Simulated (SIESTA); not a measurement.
Short convergence ladders for Hf (P6_3/mmc, 2 atoms in the cell)

```
Hf
1.0
    1.60298    -2.77643     0.00000
    1.60298     2.77643     0.00000
    0.00000     0.00000     5.07525
Hf
2
Direct
  0.33333   0.66667   0.25000
  0.66667   0.33333   0.75000
```

Base method: SIESTA with GGA PBE, numerical atomic orbitals DZP, PseudoDojo PBE standard norm-conserving potentials (rewritten from UPF to PSML).

Base settings: XC.functional = GGA; XC.authors = PBE; potentials = PseudoDojo PBE standard; PAO.BasisSize = DZP; PAO.EnergyShift = 0.005 Ry; MeshCutoff = 300 Ry; kgrid.MonkhorstPack = 6 6 3; OccupationFunction = FD; ElectronicTemperature = 100 meV; MaxSCFIterations = 150.

Core times come from one kind of shared machine, to one figure; runs under 30 s give none.

**The force threshold of a relaxation**

On Hf (P-3m1, 2 atoms in the cell): one atom moved by 0.15 angstrom.

In this ladder: MD.TypeOfRun = Broyden; MD.Steps = 40.

The mesh stays at the base's, so the ladder's end is converged at best in this setting alone.

Only quantities that move along the ladder and can be compared are tabulated.

| MD.MaxForceTol | free energy less the last step's (meV/atom) | largest force left (eV/Å) | relaxation steps | core time / last (rough) |
|---|---|---|---|---|
| 0.2 eV/Ang | 1.03 | 0.1211 | 3 | 0.3 |
| 0.1 eV/Ang | 0.05 | 0.0274 | 4 | 0.4 |
| 0.05 eV/Ang | 0.05 | 0.0274 | 4 | 0.3 |
| 0.03 eV/Ang | 0.05 | 0.0274 | 4 | 0.4 |
| 0.02 eV/Ang | 0.00 | 0.0020 | 6 | 0.6 |
| 0.01 eV/Ang | 0.00 | 0.0020 | 6 | 0.4 |
| 0.005 eV/Ang | 0.00 | 0.0020 | 6 | 0.4 |
| 0.002 eV/Ang | 0.00 | 0.0020 | 6 | 0.4 |
| 0.001 eV/Ang | 0.00 | 0.0009 | 18 | 1 |

Coarsest MD.MaxForceTol that holds the largest force left within 0.005 eV/Å of the last step, with all finer ones: 0.02 eV/Ang; the step before is off by 0.026 eV/Å.

Coarsest MD.MaxForceTol that holds the free energy within 0.2 meV/atom of the last step, with all finer ones: 0.1 eV/Ang, at about 0.4 of the last step's time; the step before is off by 1.0 meV/atom.

**The size of a vacancy's supercell**

On Hf (P6_3/mmc, 4 atoms in the cell), and larger cells.

Steps: 2 x 1 x 1 supercell, one Hf atom taken out, nothing relaxed; 2 x 2 x 1 supercell, one Hf atom taken out, nothing relaxed; then 2 x 2 x 2. The k-meshes are 3 x 6 x 3, 3 x 3 x 3 and 3 x 3 x 2. The last is denser along c than strict proportion gives, so the change from 8 to 16 atoms mixes the effects of cell size and mesh.

Only quantities that move along the ladder and can be compared are tabulated.

| atoms | unrelaxed vacancy energy (eV) |
|---|---|
| 4 | 2.693 |
| 8 | 2.789 |
| 16 | 2.534 |

Smallest size that holds the unrelaxed vacancy energy within 0.1 eV: not settled: the last two steps still differ by 0.26 eV, over half the tolerance, so the ladder does not show it.

On the base run: the starting cell has typed, rounded lattice constants, without a prior relaxation at this level. Its lattice was rescaled by up to half a per cent. Values carry the incompleteness of an atom-centred basis. Without a gap this mesh is coarse (it stands for a supercell whose shortest vector is 15 Å).

Left out of this page: 1 run of the series outside the window shown, repeating another row's setting, or not comparable.
